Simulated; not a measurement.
Hf, response to strain

Consider Hf in the hcp (Mg type) structure (space group P6_3/mmc, No. 194; a = 3.1581 Å, c = 5.0045 Å; relaxed with 0.1 eV smearing). Axes: x lies along a and z along c of the hexagonal cell.

Strains are applied to the cell and any free atomic positions relax; under biaxial strain the out-of-plane vector relaxes too.

All numbers come from PBEsol, PAW, 420 eV (no SOC).

Candidates:
(a) biaxial strain +3.00 %, plane normal [001], relaxed out of plane
(b) biaxial strain −0.50 %, plane normal [001], relaxed out of plane
(c) biaxial strain −2.50 %, plane normal [001], relaxed out of plane
(d) biaxial strain −2.00 %, plane normal [001], relaxed out of plane
(e) biaxial strain −1.50 %, plane normal [001], relaxed out of plane

Order them by out-of-plane strain, lowest first.

(a) biaxial strain +3.00 %, plane normal [001], relaxed out of plane (-2.03 %), (b) biaxial strain −0.50 %, plane normal [001], relaxed out of plane (+0.36 %), (e) biaxial strain −1.50 %, plane normal [001], relaxed out of plane (+1.10 %), (d) biaxial strain −2.00 %, plane normal [001], relaxed out of plane (+1.49 %), (c) biaxial strain −2.50 %, plane normal [001], relaxed out of plane (+1.89 %)

No phonon test of stability was made. The final runs are not spin-polarised.
